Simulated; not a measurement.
Input and output of a self-consistent single point for Sc2Al (P3m1, 6 atoms in the cell) (unnamed code).

Method of the run: PBEsol, default PAW files made with PBE (plane waves; the unnamed code).

The change in words: lattice scaled by 0.98; kpoints.mp_grid.grid: 8 8 6 → 6 6 4; scf.occupations.width: 0.0073 Ry → 0.0037 Ry. Reference geometry:
```xyz
6
Lattice="4.8779 0.0000 0.0000 -2.4390 4.2244 0.0000 0.0000 0.0000 6.1429" Properties=species:S:1:pos:R:3 pbc="T T T"
Sc     0.0000     0.0000     0.0500
Sc     0.0000     0.0000     3.0715
Sc     0.0000     2.8163     4.6072
Sc     2.4390     1.4081     1.5357
Al     0.0000     2.8163     1.5357
Al     2.4390     1.4081     4.6072
```

Reference input (self-consistent single point, DFT, PBEsol, plane waves, default PAW files made with PBE): basis.ecutwfc = 30.9 Ry; kpoints.mp_grid.grid = 8 8 6; hamiltonian.xc = pbesol; hamiltonian.pseudopotentials = {kind: paw} (the program's default PAW files); scf.occupations.method = fermi_dirac; scf.occupations.width = 0.0073 Ry. This run's input differs from it in these lines:

Unnamed-code input:
```diff
@@ -3,5 +3,5 @@
   lattice:
-    - [4.87793200, 0.00000000, 0.00000000]
-    - [-2.43896600, 4.22441400, 0.00000000]
-    - [0.00000000, 0.00000000, 6.14293600]
+    - [4.78037300, 0.00000000, 0.00000000]
+    - [-2.39018700, 4.13992600, 0.00000000]
+    - [0.00000000, 0.00000000, 6.02007700]
   atoms:
@@ -16,3 +16,3 @@
 kpoints:
-  mp_grid: { grid: [8, 8, 6] }
+  mp_grid: { grid: [6, 6, 4] }
 hamiltonian:
@@ -21,3 +21,3 @@
 scf:
-  occupations: { method: fermi_dirac, width: 0.0073 Ry }
+  occupations: { method: fermi_dirac, width: 0.0037 Ry }
 output:
```

Output (repeated stretches shortened):

```
SCF iter   1: F=—  HF=-9496.689956 eV  |F-HF|=—  |Δ(HF+E_count)|=         —  Δρ=5.04e-3  dr2=3.48e-2  ethr=1.77e-3  ⟨swp⟩=6.2  Hψ=3273  notcnv=0
all-band conjugate gradients solve this SCF's bands
preconditioner: auto → Kerker (q_TF=auto, 2.361 Å⁻¹)
SCF iter   2: F=—  HF=-9496.680584 eV  |F-HF|=—  |Δ(HF+E_count)|=   9.37e-3  Δρ=2.18e-3  dr2=6.36e-3  ethr=6.96e-5  ⟨swp⟩=2.1  Hψ=1239  notcnv=0
SCF iter   3: F=—  HF=-9496.678945 eV  |F-HF|=—  |Δ(HF+E_count)|=   1.64e-3  Δρ=5.17e-4  dr2=3.04e-4  ethr=1.27e-5  ⟨swp⟩=2.9  Hψ=1393  notcnv=0
SCF iter   4: F=—  HF=-9496.678913 eV  |F-HF|=—  |Δ(HF+E_count)|=   3.17e-5  Δρ=8.44e-5  dr2=1.29e-5  ethr=6.08e-7  ⟨swp⟩=2.0  Hψ=950  notcnv=0
SCF iter   5: F=—  HF=-9496.678914 eV  |F-HF|=—  |Δ(HF+E_count)|=   1.55e-6  Δρ=1.53e-5  dr2=2.10e-7  ethr=2.59e-8  ⟨swp⟩=2.0  Hψ=953  notcnv=0
SCF iter   6: F=-9496.678914 eV  HF=-9496.678914 eV  |F-HF|=8.45e-9  |Δ(HF+E_count)|=   6.05e-8  Δρ=4.02e-6  dr2=1.62e-8  ethr=2.00e-10  ⟨swp⟩=5.3  Hψ=2531  notcnv=0
SCF 1 converged in 6 iterations: F = -9496.678914 eV  dr2 = 1.62e-8
Free energy (F): -9496.678914 eV
Internal energy: -9496.616613 eV  (E = F + TS)
E sigma→0 (E₀):  -9496.647764 eV
Entropy (-TS):   -0.062301 eV (-10.383 meV/atom)
Fermi energy:    9.804332 eV
--- Forces (eV/Å), atoms counted from 1 ---
  atom   1  Sc     0.00000000    -0.00000000    -0.37671953
  atom   2  Sc    -0.00000000     0.00000000     0.14336943
  atom   3  Sc    -0.00000000     0.00000000     0.07938573
  atom   4  Sc     0.00000000     0.00000000     0.07751021
  atom   5  Al     0.00000000    -0.00000000     0.03941793
  atom   6  Al    -0.00000000     0.00000000     0.03703461
--- Stress (GPa, compression-positive) ---
        3.585987       0.000000       0.000000
        0.000000       3.585987      -0.000000
        0.000000      -0.000000       2.594098
  P = ⅓ Tr σ = 3.2554 GPa (32.554 kbar)
  The stress holds the Pulay correction. Without it, at fixed plane waves, as pw.x and ABINIT print it: P = 3.2294 GPa
```

The run converged in 6 iterations. Against the reference run the free energy rises by 20.4 meV/atom, the pressure goes from -1.38 to 3.26 GPa and the largest force goes from 0.322 to 0.377 eV/Å. The rise in free energy is not that of compression alone: with the narrower smearing the entropy term −TS shrinks from -37.5 to -10.4 meV/atom, which by itself raises F.

The starting cell comes from a database of computed structures (which also holds hypothetical and non-ambient phases and stackings), without a prior relaxation at this level. Its lattice was rescaled by up to half a per cent. One atom was moved a little off its site on purpose, which lowers the space group from P6₃/mmc to P3m1. For this run, on top of that: lattice scaled by 0.98. With a pressure of about 3 GPa the cell is away from its equilibrium volume at this level. The unnamed code's pressure includes its estimate of the finite-basis (Pulay) stress.
